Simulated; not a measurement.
Subject: the energy of configuration A over configuration B. The value is E(A) − E(B).

Cell A: a slab of Si (diamond, Fd-3m) cut along (100), 61 atoms, rectangular cell of 11.50 × 7.67 Å (88.2 Å²), symmetry P1 within 0.02 Å, 12.1 Å thick under 16 Å of vacuum, in-plane vectors held at the crystal's; planes from bottom to top: H6 | Si6H6 | Si6 × 5 | H6F2 | WF3 | F, its two faces unlike (dipole correction applied); added, foreign or displaced atoms, above the top plane and below the bottom plane and within the planes: SiH bound through Si to 3 Si at 2.35–2.40 Å; SiWF5 bound through Si to 3 Si at 2.35–2.39 Å; SiH bound through Si to 3 Si at 2.35–2.41 Å; H bound to 1 Si at 1.52 Å; H bound to 1 Si at 1.49 Å; ten times H bound to 1 Si at 1.50 Å and others; spin state with PBE: run without spin, k-point mesh 2×3×1.
```
CELL_PARAMETERS angstrom
     11.50062     0.00000     0.00000
      0.00000     7.66708     0.00000
      0.00000     0.00000    27.74454
ATOMIC_POSITIONS crystal
  Si 0.00528 0.00947 0.32169
  Si 0.33844 0.00961 0.32190
  Si 0.67126 0.00952 0.32184
  Si 0.00471 0.51835 0.32099
  Si 0.33829 0.51843 0.32123
  Si 0.67119 0.51843 0.32102
  Si 0.17180 0.95825 0.36766
  Si 0.50481 0.95867 0.36787
  Si 0.83838 0.95812 0.36732
  Si 0.17135 0.47148 0.36737
  Si 0.50491 0.47154 0.36759
  Si 0.83792 0.47149 0.36727
  Si 0.17122 0.21575 0.41273
  Si 0.50508 0.21596 0.41302
  Si 0.83837 0.21534 0.41241
  Si 0.17099 0.71520 0.41976
  Si 0.50502 0.71543 0.41991
  Si 0.83836 0.71550 0.41956
  Si 0.00453 0.22246 0.46011
  Si 0.33811 0.22078 0.46035
  Si 0.67215 0.22111 0.46023
  Si 0.00451 0.72163 0.47005
  Si 0.33796 0.72104 0.46992
  Si 0.67191 0.72271 0.46994
  Si 0.00324 0.98640 0.51390
  Si 0.33788 0.98471 0.51422
  Si 0.67215 0.98624 0.51452
  Si 0.00429 0.45789 0.51397
  Si 0.33582 0.45776 0.51413
  Si 0.67367 0.45858 0.51353
  Si 0.17074 0.06674 0.55710
  Si 0.50445 0.06292 0.55805
  Si 0.83804 0.06599 0.55891
  Si 0.16980 0.37972 0.55878
  Si 0.50618 0.37421 0.55609
  Si 0.83874 0.37968 0.55871
  H  0.17103 0.99473 0.60808
  H  0.50330 0.00524 0.60950
  H  0.83850 0.99477 0.60919
  H  0.16816 0.44829 0.60914
  H  0.84027 0.45337 0.60861
  H  0.00549 0.20570 0.31911
  H  0.00593 0.95019 0.27031
  H  0.33831 0.20583 0.31924
  H  0.33866 0.94993 0.27056
  H  0.67124 0.20576 0.31924
  H  0.67035 0.95021 0.27047
  H  0.00492 0.71148 0.31220
  H  0.00488 0.43897 0.27172
  H  0.33847 0.71160 0.31253
  H  0.33858 0.43926 0.27193
  H  0.67090 0.71155 0.31224
  H  0.67074 0.43900 0.27176
  W  0.49216 0.50961 0.64144
  F  0.47218 0.47216 0.70787
  F  0.37354 0.33802 0.64002
  F  0.58642 0.68803 0.61761
  F  0.63334 0.39506 0.65265
  F  0.37571 0.67684 0.63386
  H  0.07769 0.82809 0.61501
  F  0.02506 0.73338 0.61505
```

Cell B: a slab of Si (diamond, Fd-3m) cut along (100), 61 atoms, rectangular cell of 11.50 × 7.67 Å (88.2 Å²), symmetry Pm within 0.02 Å, 13.3 Å thick under 16 Å of vacuum, in-plane vectors held at the crystal's; planes from bottom to top: H6 | Si6H6 | Si6 × 5 | H6F | WF4 | F, its two faces unlike (dipole correction applied); added, foreign or displaced atoms, above the top plane and below the bottom plane and within the planes: three times SiH bound through Si to 3 Si at 2.35–2.40 Å; 12 times H bound to 1 Si at 1.50 Å; three times H bound to 1 Si at 1.51 Å; WF6 with no bond to the solid, its W 4.75 Å from the nearest Si and its lowest F closer to the surface H; spin state with PBE: run without spin, k-point mesh 2×3×1.
```xyz
61
Lattice="11.5006 0.0000 0.0000 0.0000 7.6671 0.0000 0.0000 0.0000 28.9690" Properties=species:S:1:pos:R:3 pbc="T T T"
Si    -0.2219    -0.0125     8.9226
Si     3.6244    -0.0124     8.9231
Si     7.4518    -0.0127     8.9250
Si    -0.2225     3.8877     8.8982
Si     3.6250     3.8877     8.8983
Si     7.4519     3.8884     8.9023
Si     1.7011    -0.4077    10.1838
Si     5.5383    -0.4054    10.2007
Si     9.3653    -0.4052    10.2010
Si     1.7012     3.5277    10.1746
Si     5.5381     3.5268    10.1920
Si     9.3654     3.5269    10.1924
Si     1.7009     1.5668    11.4324
Si     5.5404     1.5672    11.4537
Si     9.3630     1.5673    11.4541
Si     1.7010     5.3950    11.6286
Si     5.5393     5.3957    11.6448
Si     9.3641     5.3958    11.6451
Si    -0.2107     1.6195    12.7538
Si     3.6131     1.6194    12.7527
Si     7.4516     1.6188    12.7812
Si    -0.2120     5.4443    13.0296
Si     3.6144     5.4443    13.0288
Si     7.4516     5.4439    13.0505
Si    -0.2107    -0.1923    14.2426
Si     3.6129    -0.1923    14.2416
Si     7.4514    -0.1961    14.2730
Si    -0.2110     3.4221    14.2533
Si     3.6130     3.4220    14.2520
Si     7.4514     3.4249    14.2828
Si     1.7014     0.4072    15.4759
Si     5.5214     0.4100    15.4763
Si     9.3811     0.4097    15.4773
Si     1.7014     2.8121    15.4812
Si     5.5216     2.8092    15.4815
Si     9.3807     2.8092    15.4827
H      1.7020    -0.1438    16.8724
H      5.4771    -0.1150    16.8789
H      9.4239    -0.1166    16.8795
H      1.7022     3.3571    16.8800
H      5.4783     3.3285    16.8863
H      9.4220     3.3294    16.8873
H     -0.2222     1.4919     8.8469
H     -0.2328     7.1961     7.4984
H      3.6248     1.4920     8.8480
H      3.6350     7.1968     7.4987
H      7.4518     1.4913     8.8454
H      7.4522     7.1923     7.5019
H     -0.2270     5.3691     8.6584
H     -0.2318     3.2786     7.5322
H      3.6295     5.3692     8.6586
H      3.6342     3.2787     7.5322
H      7.4519     5.3695     8.6623
H      7.4522     3.2786     7.5365
W      7.4467     5.4494    18.9382
F      7.4434     5.4554    20.7940
F      7.4482     5.4447    17.0706
F      7.4521     7.3080    18.9288
F      7.4430     3.5908    18.9391
F      5.5876     5.4534    18.9188
F      9.3057     5.4441    18.9230
```

Computed with an electronic-structure code (plane waves, PAW), the program's default PAW set, cutoff 420 eV, 500 eV for r2SCAN. The structures are at rest with PBE+D3(BJ), within the held lattices; other levels are single points on them. HSE06 runs on coarser k-point meshes, mended by the PBE difference between the two meshes. Neutral cells; Fermi-Dirac smearing of at most 0.05 eV in the solids, energies taken to zero width. The lattices are those relaxed with PBE+D3(BJ), so at other levels the solids can be strained, which adds to the spread. Larger cells are relaxed from a start prepared with the learned potential CHGNet, on a coarser mesh till forces fall under 0.03 eV/Å, which some starts already meet. A dispersion term (D3(BJ), or D4 for r2SCAN) was computed beside these levels and is taken off wherever the name lacks it. No zero-point or thermal terms. The structures are the rest points that the relaxations reached, not proven lowest. Spin-orbit coupling is left out. The d electrons get no Hubbard U. Values are for these cell sizes. Cell B has symmetry Pm within 0.02 Å and got no random move, so less symmetric positions, which may lie lower, weren't tried.

**Question.** What value does HSE06 give?

**Answer.** 1.16 eV for A less B, so B lies lower.

**Question.** What do the other levels give, and how wide is the spread?

**Answer.** 
```json
[
 {"Level": "PBE", "value (eV)": "1.24", "less HSE06": "0.08"},
 {"Level": "PBE+D3(BJ)", "value (eV)": "1.02", "less HSE06": "-0.14"},
 {"Level": "r2SCAN", "value (eV)": "1.27", "less HSE06": "0.11"},
 {"Level": "r2SCAN+D4", "value (eV)": "1.19", "less HSE06": "0.03"}
]
```

The levels shown span 0.25 eV, from PBE+D3(BJ) (1.02) to r2SCAN (1.27).

The program is a quantum-chemistry and plane-wave code.
